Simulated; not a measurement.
A stack in vacuum: Cu-slab (1×1; four close-packed atomic layers in fcc stacking) on hBN (1×1), started at parallel, no shift (the planes next to the gap being B/N below and Cu above; facing atoms over hollows or bridges; layers strained to one cell); relaxed from a spacing of 2.1 Å with the cell fixed and the lateral registry held by symmetry, so another registry may bind more strongly.

The numbers are results of PBE+D3(BJ) (plane waves to 420 eV, PAW), not measurements. Spin–orbit coupling is left out. Its k-point mesh 21×21×1, Fermi–Dirac width 0.05 eV. A dipole correction is on.

Question: Predict its spacing, binding and band alignment.

Answer: 
| Quantity | Result |
|---|---|
| gap between facing atomic planes | 3.25 Å |
| step of the vacuum level across the stack (top less bottom) | +0.76 eV |
| in-plane strain of Cu-slab against the same thin slab relaxed alone | +0.8 % |
| interaction energy of the frozen layers | -30.2 meV/Å² |
| end of the far start of the same cell | spacing 3.26 Å, energy 0.0 meV/Å² against this one |
| interaction energy without the D3 term at this geometry | +5.4 meV/Å² |
| work functions of the lower and upper faces | 4.12 and 4.89 eV |
| electron and hole barriers of hBN, by shifting the isolated sheet's edges rigidly with the potential inside it | 2.89 and 1.79 eV |
| work function of the free Cu-slab face | 4.88 eV |
| electron barrier by the Schottky–Mott rule, from the layers frozen as in the stack | 3.77 eV |
